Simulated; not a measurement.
## Quick settings and what they miss: a (100) slab of Ru (cut from a parent of space group no. 194; 8 atoms in the cell)

Self-consistent single point.

```
Ru
1.0
    2.73734     0.00000     0.00000
    0.00000     4.31462     0.00000
    0.00000     0.00000    22.59850
Ru
8
Cartesian
  1.11982   1.07866   8.56341
  1.11982   3.23597   7.00000
  2.48850   1.07866  10.90841
  2.48850   3.23597   9.34509
  1.11982   1.07866  13.25350
  1.11982   3.23597  11.69009
  2.48850   1.07866  15.59850
  2.48850   3.23597  14.03521
```

Computed with PBE (plane waves, PAW).

Base settings: basis.ecutwfc = 30.9 Ry; kpoints.mp_grid.grid = 8 5 1; hamiltonian.xc = pbe; hamiltonian.pseudopotentials = {kind: paw} (the program's default PAW files); scf.occupations.method = fermi_dirac; scf.occupations.width = 0.01 Ry.

Tight run (finer mesh or higher cutoff; not a proven limit): basis.ecutwfc: 30.9 Ry → 43.4 Ry; kpoints.mp_grid.grid: 8 5 1 → 11 7 1; scf.convergence.dr2_threshold: default (1e-07 eV) → 1e-09 eV. It gave Fermi level (on the code's own zero) 7.07 eV; pressure averaged over the cell with its vacuum -5.34 GPa; largest force (vector length) 1.394 eV/Å.

Quick runs, as changes from the base:
- A: the base itself
- B: basis.ecutwfc: 30.9 Ry → 15.4 Ry; kpoints.mp_grid.grid: 8 5 1 → 4 4 1; scf.convergence.dr2_threshold: default (1e-07 eV) → 0.0001 eV
- C: basis.ecutwfc: 30.9 Ry → 15.4 Ry; kpoints.mp_grid.grid: 8 5 1 → 8 8 1; hamiltonian.xc: pbe → lda; scf.occupations.method: fermi_dirac → methfessel_paxton; scf.occupations.width: 0.01 Ry → 0.0367 Ry [LDA (PW92)]
- D: basis.ecutwfc: 30.9 Ry → 15.4 Ry; kpoints.mp_grid.grid: 8 5 1 → 2 2 1; scf.occupations.method: fermi_dirac → methfessel_paxton; scf.occupations.width: 0.01 Ry → 0.0147 Ry
- E: basis.ecutwfc: 30.9 Ry → 18.4 Ry; kpoints.mp_grid.grid: 8 5 1 → 6 6 1; scf.occupations.method: fermi_dirac → methfessel_paxton
- F: basis.ecutwfc: 30.9 Ry → 24.6 Ry; kpoints.mp_grid.grid: 8 5 1 → 2 2 1; scf.occupations.method: fermi_dirac → methfessel_paxton; scf.occupations.width: 0.01 Ry → 0.0367 Ry; scf.convergence.dr2_threshold: default (1e-07 eV) → 0.0001 eV

Energies are extrapolated to zero smearing width, which holds to low order in the width alone.

Dashes: energy of C, another energy zero.

† marks runs with another functional, U, potentials or spin treatment: their distance from the tight run is not a convergence error alone.

The count of work is k-points × plane waves × bands × iterations; it is no time. 

The starting cell comes from a database of computed structures (which also holds hypothetical and non-ambient phases and stackings), without a prior relaxation at this level. The slab is cut from that crystal, and its faces are unrelaxed. Its lattice was rescaled in the plane by a random factor within 2.5 % of one. Spin polarisation is off. In the base run, forces exceed 1 eV/Å.

```tsv
run	energy less tight (meV/atom)	largest miss in a force vector (eV/Å)	count of work / tight
A	-7.7	0.070	0.30
B	6966.3	1.079	0.054
C†	–	0.248	0.22
D	6947.7	1.301	0.040
E	1420.0	0.368	0.20
F	100.0	0.929	0.051
```

Among the runs at the tight run's level, the energy misses run from 7.7 to 6966.3 meV/atom.

Keys are those of the program.
